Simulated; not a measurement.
A stack in vacuum: InTe (1×1) on CdI2 (1×1), started at antiparallel, no shift (CdI2 octahedral (1T); facing Te atop I, which symmetry holds and which is mostly a maximum against sliding; InTe a predicted or substrate-bound sheet, here free; layers strained to one cell).

Values marked by level come from PBE+D3(BJ) (plane waves to 420 eV, PAW); PBE+D3(BJ) with spin-orbit coupling (plane waves to 420 eV, PAW); HSE06 (plane waves to 420 eV, PAW). Geometries and values that name no level are of the first. Values not marked SOC have no spin–orbit coupling. Its k-point mesh 9×9×1, Fermi–Dirac width 0.01 eV. HSE06 ran on meshes of its own (6×6×1); its edges and gaps are taken over the mesh and over extra points off it, mostly where PBE has its edges. A dipole correction is on.

**Question.** Predict its spacing, binding, gap and band alignment.

**Answer.** 
- gap between facing atomic planes: 4.09 Å
- step of the vacuum level across the stack (top less bottom): +0.03 eV
- in-plane strain of InTe against the same sheet relaxed alone: -1.5 %
- interaction energy of the frozen layers: -10.0 meV/Å²
- interaction energy without the D3 term at this geometry: +1.3 meV/Å²
- PBE gap over the mesh and listed points off it: 1.55 eV, indirect (lowest direct gap 1.75 eV)
- valence and conduction edges under the vacuum level of the lower face: 5.43 and 3.88 eV
- HSE06 gap at the same geometry: 2.30 eV
- PBE+SOC gap at the same geometry: 1.27 eV
- valence and conduction offsets, upper less lower, from the shift of the potential inside the sheets: +0.86 and +0.10 eV
- pair of offsets from the separate layers' vacuum levels: +0.83 and +0.07 eV
- alignment: type II (staggered)
